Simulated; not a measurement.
Results of PBEsol (PAW) for Al2Cu (I4/mcm, No. 140).

Settings: plane-wave cutoff 520 eV, 18×18×18 k mesh, Fermi–Dirac smearing of 0.088 eV (chosen automatically), no spin polarisation, scalar-relativistic PAW data made under PBE.

Computed at the level's own relaxed cell.

Elastic tensor (GPa, Voigt notation, ions relaxed):

```
  185.6    78.3    65.6     0.0     0.0     0.0
   78.3   185.6    65.6     0.0     0.0     0.0
   65.6    65.6   191.6     0.0     0.0     0.0
    0.0     0.0     0.0    31.9     0.0     0.0
    0.0     0.0     0.0     0.0    31.9     0.0
    0.0     0.0     0.0     0.0     0.0    53.2
```

Question: Work out the Voigt, Reuss and Hill averages of the bulk and shear moduli, Young's modulus and Poisson's ratio from the printed constants.

Answer: K_V = [C11 + C22 + C33 + 2(C12 + C13 + C23)]/9 = [562.8 + 2 × 209.5]/9 = 109.1 GPa. G_V = [562.8 − 209.5 + 3 × 117.0]/15 = 47.0 GPa. From the compliances S = C⁻¹, K_R = 109.1 and G_R = 43.2 GPa. Hill means: K = 109.1, G = 45.1 GPa. E = 9KG/(3K + G) = 119 GPa, ν = (3K − 2G)/(6K + 2G) = 0.32, K/G = 2.42.

Computed values are for the static lattice.
